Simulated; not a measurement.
A 120-atom cell of Ir on the Ga site in alpha Ga2O3, charge +1, off equilibrium (a step of a relaxation). Method: PBE, PAW (plane waves to 420 eV). 2×2×2 Γ-centred k-points, spin-polarised from a moment of 1 μB. The relaxation began from host sites, with small random moves. Other starts of this defect can end lower.

```
120
Lattice="10.116 0.000 0.000 -5.058 8.760 0.000 0.000 0.000 13.623" Properties=species:S:1:pos:R:3 pbc="T T T"
Ir    -0.006    -0.009     2.061
Ga     0.015     0.026     5.080
Ga     0.002    -0.001     8.790
Ga    -0.012    -0.005    11.666
Ga    -0.032     2.929     0.281
Ga     0.019     2.957     4.244
Ga     0.011     2.934     7.146
Ga    -0.009     2.916    11.036
Ga     2.596     1.482     2.577
Ga     2.565     1.470     6.527
Ga     2.522     1.457     9.401
Ga     2.542     1.448    13.286
O     -0.805     1.385     3.367
O     -1.767     3.046    10.225
O     -0.772     1.573    12.511
O     -1.520     2.915     5.660
O      1.596     0.019     3.395
O      0.761     1.323    10.230
O      0.792     1.631     5.698
O     -0.776     4.240    12.485
O      1.762     0.130     7.949
O      0.944     1.444     1.142
O      1.521     2.903    12.504
O      0.776     4.254     5.668
O      3.294     0.132     1.129
O      1.771     2.786     7.958
O      3.521    -0.001    10.221
O      1.767     3.053     3.386
O      4.068     1.463     7.947
O      3.285     2.771     1.135
Ga    -2.516     4.385     1.955
Ga    -2.526     4.380     4.842
Ga    -2.530     4.384     8.774
Ga    -2.536     4.380    11.652
Ga    -2.520     7.296     0.291
Ga    -2.512     7.282     4.234
Ga    -2.515     7.296     7.139
Ga    -2.539     7.300    11.041
Ga     0.006     5.834     2.557
Ga     0.004     5.843     6.503
Ga    -0.003     5.838     9.397
Ga    -0.010     5.834    13.303
O     -3.292     5.707     3.384
O     -4.301     7.434    10.224
O     -3.307     5.969    12.492
O     -4.050     7.287     5.682
O     -0.996     4.383     3.387
O     -1.767     5.707    10.219
O     -1.760     5.975     5.664
O     -3.314     8.620    12.510
O     -0.765     4.516     7.948
O     -1.536     5.839     1.121
O     -1.001     7.297    12.483
O     -1.768     8.629     5.674
O      0.752     4.503     1.129
O     -0.760     7.167     7.947
O      0.993     4.376    10.226
O     -0.760     7.433     3.387
O      1.530     5.837     7.946
O      0.761     7.153     1.118
Ga     5.059    -0.027     1.956
Ga     5.055     0.013     4.852
Ga     5.056     0.001     8.777
Ga     5.058    -0.009    11.651
Ga     5.054     2.907     0.285
Ga     5.061     2.929     4.263
Ga     5.065     2.928     7.134
Ga     5.058     2.917    11.029
Ga     7.527     1.500     2.560
Ga     7.583     1.483     6.517
Ga     7.586     1.456     9.397
Ga     7.574     1.455    13.295
O      4.322     1.329     3.417
O      3.288     3.047    10.222
O      4.302     1.583    12.493
O      3.534     2.930     5.681
O      6.591     0.002     3.384
O      5.824     1.323    10.220
O      5.829     1.601     5.679
O      4.279     4.224    12.482
O      6.823     0.138     7.951
O      6.054     1.446     1.133
O      6.586     2.920    12.489
O      5.829     4.250     5.677
O      8.351     0.080     1.125
O      6.827     2.789     7.946
O      8.583     0.002    10.230
O      6.804     3.078     3.404
O      9.129     1.459     7.946
O      8.334     2.776     1.125
Ga     2.510     4.374     1.955
Ga     2.543     4.390     4.845
Ga     2.530     4.380     8.778
Ga     2.516     4.367    11.653
Ga     2.521     7.261     0.277
Ga     2.504     7.307     4.239
Ga     2.519     7.299     7.144
Ga     2.527     7.295    11.034
Ga     5.063     5.761     2.541
Ga     5.055     5.828     6.515
Ga     5.057     5.841     9.395
Ga     5.039     5.817    13.277
O      1.762     5.706     3.393
O      0.767     7.431    10.219
O      1.754     5.960    12.484
O      0.997     7.311     5.669
O      4.052     4.356     3.405
O      3.293     5.703    10.222
O      3.307     5.994     5.657
O      1.760     8.622    12.490
O      4.292     4.518     7.948
O      3.526     5.809     1.110
O      4.060     7.295    12.497
O      3.282     8.632     5.675
O      5.827     4.505     1.121
O      4.292     7.175     7.947
O      6.051     4.379    10.214
O      4.258     7.352     3.311
O      6.590     5.841     7.944
O      5.826     7.180     1.132
```

Question: Which atoms (counted from 1) feel the largest forces, and how much energy is released by the end of this relaxation?

Answer: 
```json
[
 {"atom": "Ir1", "Fx": "-0.19", "Fy": "0.24", "Fz": "1.49", "size (eV/Å)": "1.52"},
 {"atom": "O118", "Fx": "0.17", "Fy": "0.59", "Fz": "0.48", "size (eV/Å)": "0.78"},
 {"atom": "O120", "Fx": "0.27", "Fy": "-0.51", "Fz": "-0.42", "size (eV/Å)": "0.71"},
 {"atom": "O13", "Fx": "0.21", "Fy": "-0.59", "Fz": "0.19", "size (eV/Å)": "0.65"},
 {"atom": "O17", "Fx": "-0.64", "Fy": "-0.07", "Fz": "0.08", "size (eV/Å)": "0.65"}
]
```
Relaxation lowers the energy by 0.19 eV.
